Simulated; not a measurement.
The reference is CaTiO3 in the cubic perovskite structure (space group Pm-3m, No. 221; a model cell).

```xyz
5
Lattice="3.8522 0.0000 0.0000 0.0000 3.8522 0.0000 0.0000 0.0000 3.8522" Properties=species:S:1:pos:R:3 pbc="T T T"
Ca     0.0000     0.0000     0.0000
Ti     1.9261     1.9261     1.9261
O      0.0000     1.9261     1.9261
O      1.9261     1.9261     0.0000
O      1.9261     0.0000     1.9261
```

Cartesian axes are those of the cell as printed.

Method: r2SCAN/PAW, spin-orbit coupling left out.

It is then changed as follows: uniaxial strain ε_xx = +2.07 %, all other strain components held at zero, atoms relaxed at fixed cell.

### Question
Predict the stress tensor and what it implies for the stiffness.

### Answer
Stress of the strained cell less that of the base (GPa, compression positive):
```
  -6.90    0.00    0.00
   0.00   -2.09    0.00
   0.00    0.00   -2.09
```

Then −Δσ_ii/ε with ε = 0.0207 gives secant stiffness values (nonlinear terms included at this strain): C11 ≈ 333 GPa, C12 ≈ 101 GPa and C13 ≈ 101 GPa.

As a check, the harmonic strain energy −½ V₀ Δσ:ε is 5.1 meV/atom; the computed energy rise is 5.3 meV/atom.

Whether these cells are dynamically stable was not tested. The final runs are not spin-polarised. Many cubic perovskites are stable only at high temperature; tilts and polar distortions were not tested.
